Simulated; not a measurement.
Consider a (001) superlattice of 3 double layers of BeTe and 1 of CdS (both in the zinc blende type), in-plane lattice that of Ge; the cell holds Be3Te3Cd1S1; its two interfaces are unlike, and offsets are their mean (CdS held in this type, which need not be the stable form).

The numbers are results of PBE (plane waves to 420 eV, PAW), not measurements. Spin–orbit coupling is left out; with elements this heavy it can move edges by tenths of an eV. Its k-point mesh 6×6×2, Fermi–Dirac width 0.01 eV.

Problem. Predict its period and gap.

Solution. 
```
Property                                                                                Result
-----------------------------------------------------------------------  ---------------------
period                                                                                 11.45 Å
in-plane lattice vector                                                                4.078 Å
strain of bulk BeTe held on this lattice, in plane and along the normal  +1.82 %, then -1.37 %
strain of bulk CdS held on this lattice, in plane and along the normal   -2.68 %, then +3.72 %
PBE gap of the superlattice over the mesh and listed points off it                     1.58 eV
```
